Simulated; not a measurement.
The reference is InAgTe₂ in the chalcopyrite structure (space group I-42d, No. 122; a = 6.3535 Å, c = 12.6374 Å). Axes: x, y, z lie along a, b, c of the conventional cell.

Structures relaxed with plane-wave PAW DFT at the LDA level (unnamed code 420 eV), scalar-relativistic without spin-orbit coupling.

Base:

Simulated powder pattern, Cu Kα1, λ = 1.54056 Å (kinematic, ideal powder, no thermal factors, no anomalous dispersion; the 10 strongest lines at most, above 2 %, up to 2θ = 90°):

```csv
2θ (°),I/Imax (%),hkl
24.29,100,(112)
40.11,26,(220)
40.22,52,(204)
47.44,32,(312)
47.65,16,(116)
58.02,8.5,(400)
63.99,13,(316)
72.95,17,(424)
73.18,8.5,(228)
78.11,7.0,(512)
```

Now apply this change: uniaxial strain ε_xx = +2.25 %, all other strain components held at zero, atoms relaxed at fixed cell.

After the change:

Simulated powder pattern, Cu Kα1, λ = 1.54056 Å (kinematic, ideal powder, no thermal factors, no anomalous dispersion; the 10 strongest lines at most, above 2 %, up to 2θ = 90°):

| 2θ (°) | d (Å) | I/Imax (%) | hkl |
|---|---|---|---|
| 24.11 | 3.688 | 100 | (112) |
| 39.65 | 2.271 | 26 | (220) |
| 39.77 | 2.265 | 26 | (204) |
| 40.22 | 2.240 | 25 | (024) |
| 46.54 | 1.950 | 17 | (312) |
| 47.34 | 1.919 | 16 | (132) |
| 47.55 | 1.911 | 16 | (116) |
| 71.72 | 1.315 | 8.8 | (424) |
| 72.64 | 1.300 | 8.4 | (244) |
| 72.88 | 1.297 | 8.4 | (228) |

The indices refer to the base's conventional cell; one index is shown for lines that coincide. The space group is now I2_12_12_1 (No. 24).

Whether these cells are dynamically stable was not tested. All final runs are without spin polarisation. Gaps under 0.05 eV, about the width of the smearing, are given as zero.
